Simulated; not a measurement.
Σ25 (001) twist, annealed from start 1, in Si (diamond structure)

Prepared with modified Tersoff potential of Kumagai et al. (Si.tersoff.mod) run with LAMMPS: 40 ps at 1250 K, cooling over 40 ps and minimisation with the cell free along the normal, at the potential's lattice parameter; then scaled to the PBE one. Geometry as solved with PBE, support functions at accuracy medium on the grid of 420 eV (unnamed code).

Geometry partly relaxed: the largest remaining force component is 0.255 eV/Å.

```xyz
532
Lattice="19.34 0.00 0.00 0.00 19.34 0.00 0.00 0.00 29.36" Properties=species:S:1:pos:R:3 pbc="T T T"
Si    14.63     1.74     0.71
Si     0.06     4.90     0.69
Si    16.41     0.64     2.01
Si    17.91     1.83     3.46
Si     9.81     2.72     0.41
Si    12.66     5.42     0.37
Si    14.42     9.01    29.44
Si    19.36     9.77     0.43
Si    11.06     1.32     1.92
Si    12.50     2.59     3.33
Si    13.96     3.80     1.80
Si    15.54     4.89     3.30
Si    16.78     6.67     2.28
Si    18.69     7.32     3.54
Si     1.92     1.97     1.30
Si     3.84     3.44     1.48
Si     7.10     5.70     0.72
Si    10.76     8.64     1.15
Si    12.54    10.22     0.75
Si    16.91    13.13     0.79
Si     0.55    15.34     0.75
Si     5.34     1.95     2.40
Si     7.13     3.11     3.42
Si     8.59     4.24     1.90
Si    10.09     5.49     3.36
Si    11.68     6.71     2.10
Si    13.29     7.84     3.48
Si    15.24     8.52     2.25
Si    16.48    10.22     3.40
Si    18.00    11.30     1.87
Si     0.15    12.53     3.36
Si     1.85     6.42     1.21
Si     5.36     9.25     0.80
Si     8.71    11.51     1.28
Si    11.48    13.66     1.48
Si    14.63    16.20     0.85
Si    17.67    18.38     0.73
Si     0.20     3.17     2.34
Si     1.59     4.07     4.01
Si     3.11     5.22     2.74
Si     4.86     6.43     3.67
Si     6.31     7.50     2.12
Si     7.82     8.65     3.61
Si     9.58     9.89     2.67
Si    11.07    11.04     4.00
Si    12.59    11.90     2.45
Si    14.19    13.28     3.56
Si    15.72    14.57     2.22
Si    17.18    15.69     3.66
Si    18.65    16.78     2.19
Si     0.81    17.98     3.59
Si     4.04    14.02    28.34
Si     7.46    14.24     0.33
Si     8.99    16.14     1.08
Si    12.74     0.09     0.72
Si     0.98     8.40     2.13
Si     2.55     9.60     3.43
Si     4.06    10.84     1.99
Si     5.58    11.90     3.49
Si     7.34    13.04     2.37
Si     8.68    14.10     3.96
Si    10.28    15.17     2.72
Si    11.92    16.53     3.67
Si    13.44    17.69     2.21
Si    14.98    18.81     3.57
Si     3.64    17.91     1.05
Si     5.17     0.39     0.60
Si     1.71    13.75     2.04
Si     3.21    14.91     3.48
Si     4.74    16.19     2.19
Si     6.37    17.21     3.56
Si     8.06    18.07     2.12
Si     9.56     0.10     3.38
Si     2.39    19.28     2.45
Si     3.95     0.88     3.91
Si    13.70     1.07     4.78
Si    15.22     2.18     6.21
Si    16.71     3.39     4.77
Si    18.19     4.54     6.24
Si    16.33     0.63     7.66
Si    17.91     1.83     8.93
Si     8.33     1.61     4.80
Si     9.83     2.81     6.21
Si    11.31     4.02     4.79
Si    12.89     5.14     6.17
Si    14.43     6.31     4.85
Si    15.97     7.57     6.19
Si    17.59     8.82     4.95
Si    19.14     9.98     6.30
Si    11.00     1.35     7.68
Si    12.55     2.48     9.06
Si    14.03     3.66     7.61
Si    15.53     4.89     8.95
Si    17.06     6.07     7.62
Si    18.63     7.25     8.95
Si    19.01     0.22     4.91
Si     1.24     1.24     6.38
Si     2.83     2.46     5.20
Si     4.48     3.67     6.34
Si     6.02     4.72     4.85
Si     7.53     5.87     6.26
Si     9.03     7.03     4.85
Si    10.61     8.17     6.25
Si    12.26     9.35     5.03
Si    13.82    10.60     6.29
Si    15.38    11.75     4.88
Si    16.88    12.93     6.30
Si    18.39    14.07     4.87
Si     0.53    15.25     6.31
Si     5.64     2.07     7.68
Si     7.18     3.20     9.08
Si     8.71     4.33     7.65
Si    10.35     5.45     8.97
Si    11.82     6.65     7.60
Si    13.31     7.86     9.01
Si    14.90     9.07     7.70
Si    16.44    10.25     9.07
Si    18.01    11.46     7.76
Si     0.16    12.61     9.24
Si     0.40     5.78     5.02
Si     2.06     6.93     6.26
Si     3.65     8.06     4.89
Si     5.15     9.18     6.31
Si     6.68    10.30     4.90
Si     8.20    11.40     6.38
Si     9.86    12.60     5.27
Si    11.48    13.81     6.45
Si    13.02    14.87     4.95
Si    14.52    16.04     6.36
Si    16.04    17.25     5.01
Si    17.55    18.40     6.39
Si     0.06     2.92     7.50
Si     1.68     4.08     8.74
Si     3.26     5.31     7.52
Si     4.78     6.43     8.93
Si     6.34     7.49     7.52
Si     7.86     8.64     8.88
Si     9.43     9.77     7.56
Si    11.03    10.93     8.86
Si    12.67    12.16     7.67
Si    14.22    13.31     9.08
Si    15.73    14.48     7.69
Si    17.20    15.63     9.16
Si    18.73    16.80     7.73
Si     0.94    17.93     9.14
Si     1.31    11.08     4.83
Si     2.80    12.26     6.25
Si     4.38    13.42     4.90
Si     5.87    14.56     6.37
Si     7.46    15.74     5.08
Si     9.11    16.88     6.34
Si    10.67    18.04     4.95
Si    12.22    19.23     6.26
Si     0.92     8.43     7.69
Si     2.45     9.59     9.10
Si     3.93    10.73     7.64
Si     5.42    11.89     9.03
Si     7.02    13.00     7.69
Si     8.61    14.18     9.01
Si    10.26    15.37     7.77
Si    11.83    16.55     9.12
Si    13.33    17.65     7.65
Si    14.83    18.76     9.09
Si     2.07    16.43     4.92
Si     3.63    17.50     6.37
Si     5.23    18.65     5.07
Si     6.82     0.53     6.32
Si     1.66    13.74     7.75
Si     3.15    14.89     9.20
Si     4.74    16.03     7.85
Si     6.38    17.24     9.13
Si     7.96    18.36     7.75
Si     9.52     0.14     9.12
Si     2.48    19.05     7.74
Si     4.07     0.90     9.05
Si    13.66     0.95    10.49
Si    15.28     2.22    11.62
Si    16.76     3.40    10.25
Si    18.30     4.63    11.54
Si    16.41     0.76    13.05
Si    17.63     2.27    14.38
Si     8.34     1.63    10.49
Si     9.94     2.72    11.83
Si    11.47     3.99    10.51
Si    12.99     5.23    11.90
Si    14.48     6.38    10.46
Si    16.02     7.53    11.87
Si    17.53     8.74    10.48
Si    19.09     9.80    11.94
Si    11.06     1.48    13.61
Si    13.37     2.33    14.63
Si    14.45     3.77    13.14
Si    16.39     4.47    14.48
Si    17.65     6.33    13.18
Si     1.31     4.39    14.21
Si    19.08     0.29    10.28
Si     1.25     1.56    11.57
Si     2.82     2.57    10.15
Si     4.35     3.62    11.57
Si     5.92     4.83    10.25
Si     7.65     6.00    11.32
Si     9.20     7.13    10.10
Si    10.54     8.25    11.70
Si    12.11     9.41    10.32
Si    13.68    10.47    11.70
Si    15.31    11.74    10.52
Si    16.81    12.82    12.08
Si    18.30    14.12    10.67
Si     0.44    15.33    12.13
Si     5.55     2.25    13.07
Si     6.86     3.98    14.07
Si     8.68     4.45    12.73
Si    10.23     5.32    14.22
Si    11.71     6.79    13.17
Si    13.01     8.05    14.69
Si    14.71     9.00    13.26
Si    16.39     9.82    14.71
Si    17.98    11.23    13.54
Si     0.10    12.44    15.10
Si     0.50     5.60    10.06
Si     1.99     6.73    11.40
Si     3.65     7.98    10.33
Si     5.13     9.12    11.77
Si     6.55    10.18    10.15
Si     8.20    11.27    11.33
Si     9.81    12.49    10.11
Si    12.27    12.03    12.69
Si    13.07    14.94    10.34
Si    14.52    16.00    11.96
Si    16.00    17.21    10.48
Si    17.56    18.54    11.68
Si    19.28     3.05    12.91
Si     2.62     2.88    15.41
Si     2.98     5.13    12.74
Si     6.26     6.42    14.32
Si     6.93     7.82    12.59
Si     8.81     9.52    12.83
Si    10.36    11.27    13.91
Si    13.51    11.55    15.97
Si    13.51    13.19    14.24
Si    12.40    12.75    17.59
Si    15.44    14.26    13.39
Si    17.10    17.19    15.00
Si    18.67    17.20    13.22
Si     0.81    18.66    14.33
Si     1.32    11.05    10.63
Si     2.80    12.22    12.12
Si     4.29    13.35    10.58
Si     5.89    14.59    11.82
Si     7.55    15.71    10.52
Si     9.16    16.83    11.96
Si    10.71    18.04    10.62
Si    12.23    19.21    12.12
Si     0.54     7.79    12.90
Si     3.97     6.31    14.42
Si     4.08    10.63    13.40
Si     6.00    11.58    14.29
Si     7.12    12.80    12.68
Si    10.37    15.01    12.93
Si     8.96    13.44    13.89
Si    12.84    16.69    15.52
Si    13.52    17.61    13.41
Si    15.24    18.73    14.55
Si     2.02    16.42    10.65
Si     3.66    17.62    11.92
Si     5.26    18.76    10.57
Si     6.88     0.54    12.03
Si     1.57    13.75    13.59
Si     3.08    15.17    14.81
Si     4.82    16.07    13.39
Si     6.68    16.82    14.75
Si     8.15    18.32    13.57
Si     9.84     0.04    15.16
Si     2.47     0.10    12.91
Si     3.90     1.19    14.39
Si    13.72     7.01    16.81
Si    17.18     7.67    15.23
Si    15.88     5.98    16.37
Si    17.34     6.32    18.31
Si     9.10     5.17    16.28
Si    10.39     9.78    17.39
Si    15.46    10.52    16.82
Si    10.89     4.16    17.32
Si    12.37     5.66    18.36
Si    11.79     9.95    15.45
Si    14.50     8.80    18.24
Si     2.15     7.85    14.65
Si    16.78    12.06    18.11
Si    18.91     0.85    15.84
Si     3.98     4.62    16.13
Si     6.62     8.02    16.00
Si     7.67     9.97    14.96
Si    11.79    14.71    14.81
Si    11.40    13.67    11.34
Si    16.35    15.02    15.48
Si     5.70     3.68    17.36
Si     6.73     5.18    18.78
Si     7.90     6.76    17.46
Si     9.23     8.18    18.68
Si     9.04    11.34    16.37
Si    11.39    11.18    18.94
Si    10.53    13.39    16.37
Si    13.70    14.47    18.48
Si    14.69    15.95    16.90
Si     1.01     6.26    15.88
Si     3.10     9.80    15.47
Si     5.95    13.25    15.97
Si     7.71    14.79    15.46
Si    11.52     3.54    15.14
Si     1.22     2.02    17.09
Si     1.20     3.94    18.58
Si     2.45     5.61    17.53
Si     3.59     7.37    18.57
Si     4.69     8.88    17.05
Si     5.84    10.34    18.56
Si     7.11    12.01    17.54
Si     8.14    13.53    18.91
Si     9.13    14.95    17.36
Si    10.42    16.69    18.32
Si    11.43    18.16    16.72
Si    12.93     0.31    17.99
Si    14.46     1.03    16.20
Si    16.08    17.46    18.22
Si     2.17    17.21    15.57
Si     3.98    18.74    16.02
Si     7.64     3.27    16.11
Si    18.76     7.65    16.96
Si     0.45     9.56    18.12
Si     1.55    11.17    16.66
Si     2.74    12.67    18.17
Si     4.00    14.23    16.84
Si     5.03    15.87    18.27
Si     5.92    17.64    16.88
Si     7.39    19.05    18.21
Si     8.65     1.27    16.86
Si     9.82     2.53    18.54
Si    17.99    18.25    16.91
Si    17.96    13.62    16.64
Si    19.11    15.02    18.23
Si     0.69    17.02    17.39
Si     1.91    18.24    18.99
Si     2.95     0.57    17.74
Si    14.61    18.80    19.56
Si     4.50     2.07    18.65
Si    14.00     4.37    19.53
Si    14.77     6.01    21.05
Si    15.97     7.63    19.74
Si    17.15     9.27    21.02
Si    16.30     4.87    22.49
Si    17.44     6.54    23.76
Si     8.32     3.82    19.90
Si     9.56     5.37    21.19
Si    10.81     6.83    19.78
Si    11.84     8.35    21.23
Si    13.06     9.88    19.89
Si    14.20    11.57    21.08
Si    15.30    13.16    19.67
Si    11.08     4.13    22.50
Si    12.18     5.65    23.91
Si    13.37     7.17    22.55
Si    14.54     8.79    23.78
Si    15.70    10.43    22.51
Si    16.76    11.96    23.99
Si     0.19    19.56    19.81
Si     1.67     1.57    21.11
Si     2.90     3.16    19.96
Si     3.99     4.69    21.35
Si     5.12     6.29    20.04
Si     6.35     7.78    21.34
Si     7.48     9.28    19.90
Si     8.53    10.79    21.35
Si     9.76    12.39    20.14
Si    10.99    14.07    21.21
Si    12.10    15.66    19.75
Si    13.41    17.20    21.05
Si    15.84     1.11    21.07
Si    16.46    14.65    21.09
Si     5.59     3.42    22.61
Si     6.80     4.97    23.94
Si     7.95     6.52    22.57
Si     9.04     8.04    24.03
Si    10.15     9.49    22.49
Si    11.35    11.11    23.66
Si    12.55    12.73    22.36
Si    13.69    14.28    23.69
Si    14.90    15.84    22.38
Si    18.70     4.94    19.72
Si     0.69     6.80    21.02
Si     1.89     8.50    19.75
Si     3.06    10.06    21.18
Si     4.22    11.59    19.77
Si     5.35    13.16    21.24
Si     6.47    14.79    19.91
Si     7.77    16.35    21.15
Si     8.91    17.88    19.69
Si    10.26    19.35    21.05
Si    11.55     1.46    19.67
Si    12.66     3.09    21.04
Si    17.48     3.32    21.10
Si     1.07     4.28    23.76
Si     2.31     5.85    22.52
Si     3.50     7.39    23.92
Si     4.66     8.94    22.55
Si     5.77    10.43    24.00
Si     6.94    12.00    22.62
Si     8.18    13.63    23.83
Si     9.36    15.21    22.51
Si    10.59    16.76    23.85
Si    11.80    18.24    22.47
Si    12.95     0.39    23.92
Si    14.14     1.94    22.54
Si    16.02    17.36    23.83
Si    18.27    10.79    19.55
Si     0.08    12.32    21.07
Si     1.27    13.83    19.66
Si     2.41    15.33    21.16
Si     3.60    16.90    19.86
Si     4.82    18.47    21.13
Si     6.02     0.76    19.85
Si     7.17     2.27    21.27
Si    18.64     8.12    22.47
Si     0.42     9.71    23.95
Si     1.58    11.26    22.60
Si     2.73    12.75    24.14
Si     3.86    14.27    22.71
Si     5.04    15.92    24.01
Si     6.30    17.43    22.64
Si     7.60    18.91    23.94
Si     8.78     1.13    22.58
Si     9.92     2.69    23.98
Si    17.50    16.12    19.57
Si    18.58    17.68    20.94
Si    17.94    13.50    22.57
Si    19.14    15.04    24.00
Si     0.74    16.49    22.36
Si     1.42    18.53    23.25
Si     3.23     0.34    22.35
Si    17.08    18.84    22.30
Si     4.41     1.75    23.81
Si    13.68     4.60    25.40
Si    15.22     3.42    24.04
Si    16.00     7.70    25.27
Si    17.10     9.28    26.69
Si    16.19     4.73    28.15
Si    17.50     6.21    29.46
Si     8.36     3.83    25.38
Si     9.57     5.26    26.87
Si    10.59     6.72    25.31
Si    11.87     8.21    26.54
Si    12.78     9.74    24.98
Si    13.69    11.22    26.44
Si    14.93    12.95    25.20
Si    11.19     4.09    28.35
Si    14.88     2.17    27.75
Si    14.94     6.12    26.70
Si    13.45     7.20    28.19
Si    15.40    10.45    27.85
Si    15.19    12.66    28.63
Si    18.86     0.62    23.34
Si     0.02     2.68    22.36
Si     2.66     2.92    24.83
Si     3.86     4.46    26.07
Si     5.16     6.19    25.15
Si     6.28     7.64    26.72
Si     7.39     9.27    25.30
Si     8.64    11.02    26.35
Si     9.88    12.40    24.95
Si    11.23    13.90    26.19
Si    12.24    15.59    25.02
Si    13.43    16.86    26.66
Si    14.46    18.41    25.21
Si    17.01    15.62    27.39
Si     5.14     3.17    27.53
Si     5.08     4.70    29.32
Si     8.02     6.63    28.08
Si     9.00     8.62    28.91
Si    10.29     9.73    27.34
Si    10.12    12.84    29.13
Si    11.80    11.31    28.18
Si    12.98    13.51    27.87
Si    15.07    14.43    26.98
Si    18.93     5.48    25.19
Si     0.67     7.03    26.62
Si     1.95     8.55    25.34
Si     3.06     9.95    26.92
Si     4.25    11.49    25.49
Si     5.50    13.05    26.73
Si     6.61    14.67    25.33
Si     7.96    16.08    26.67
Si     9.12    17.79    25.41
Si    10.25     0.07    26.80
Si    11.47     1.55    25.39
Si    12.74     2.98    26.84
Si    17.98     4.03    26.79
Si     0.62     3.66    28.10
Si     2.14     5.34    27.36
Si     3.49     6.42    28.89
Si     4.48     8.43    28.12
Si     7.29    10.24    29.31
Si     7.30    12.20    27.99
Si     9.75    14.82    27.70
Si    12.68    15.13    29.51
Si    10.81    16.46    28.98
Si    11.93    18.28    28.05
Si    16.55     2.41    25.84
Si    18.36     0.88    25.58
Si    16.07    17.40    28.64
Si    18.31    10.92    25.48
Si     0.12    12.50    27.03
Si     1.29    14.01    25.60
Si     2.58    15.47    27.13
Si     3.69    17.00    25.73
Si     4.99    18.62    26.81
Si     6.04     0.71    25.26
Si     7.14     2.28    26.66
Si    18.47     8.08    28.25
Si     1.54    11.12    28.42
Si     2.95    12.42     0.49
Si     1.90    16.92    28.96
Si     5.52    15.49    29.44
Si     6.48    17.26    28.11
Si     7.32    18.98    29.45
Si     8.64     1.22    28.23
Si    17.68    16.40    25.27
Si     1.77    18.36    25.50
Si    18.42    14.13    28.59
Si    18.94    18.10    26.37
Si     1.35     1.33    25.97
Si     0.24    18.63    28.60
Si     4.01     1.11    28.07
Si    15.46    19.26    27.13
Si     1.57     1.35    28.39
```
